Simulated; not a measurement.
Consider the energy of one form of P over another. The value is E(A) − E(B), in meV per atom.

A: P (diamond, Fd-3m), 2 atoms in the cell; this is a structure built by hand that this text hasn't matched to a measured one, k-point mesh 12×12×12 on the run's own vectors.
```xyz
2
Lattice="0.0000 2.6862 2.6862 2.6862 0.0000 2.6862 2.6862 2.6862 0.0000" Properties=species:S:1:pos:R:3 pbc="T T T"
P      0.0000     0.0000     0.0000
P      1.3431     1.3431     1.3431
```

B: P (black phosphorus, Cmce), 4 atoms in the cell, k-point mesh 10×8×10 on the run's own vectors.
```
P
1.0
    3.32268     0.00000     0.00000
    0.00000     0.00000    -4.15825
   -1.66134     5.09743     0.00000
P
4
Direct
  0.60643   0.57161   0.21285
  0.39357   0.42839   0.78715
  0.10643   0.92839   0.21285
  0.89357   0.07161   0.78715
```

All numbers come from an electronic-structure code, plane waves with PAW, its PAW set soft_1, cutoff 420 eV, 500 eV for r2SCAN. The structures are at rest with PBE+D3(BJ); other levels are single points on them. Neutral cells; Fermi-Dirac smearing of at most 0.05 eV in the solids, energies taken to zero width. The lattices are those relaxed with PBE+D3(BJ), so at other levels the solids can be strained, which adds to the spread. A dispersion term (D3(BJ), or D4 for r2SCAN) was computed beside these levels and is taken off wherever the name lacks it. Space groups of crystals are read within 0.01 Å. Static lattices, no vibrational contributions. No phonons were computed, so the higher form may be unstable once its symmetry is let go.

Q: Predict the value from PBE+D3(BJ).

A: 551 meV/atom for A less B, so P (black phosphorus, Cmce) (B) lies lower.

Q: List the value at the remaining levels and say how far they part.

A: 
```
Method     value (meV/atom)  less PBE+D3(BJ)
---------  ----------------  ---------------
r2SCAN                  609               58
r2SCAN+D4               621               70
```

The levels shown span 70 meV/atom, from PBE+D3(BJ) (551) to r2SCAN+D4 (621).
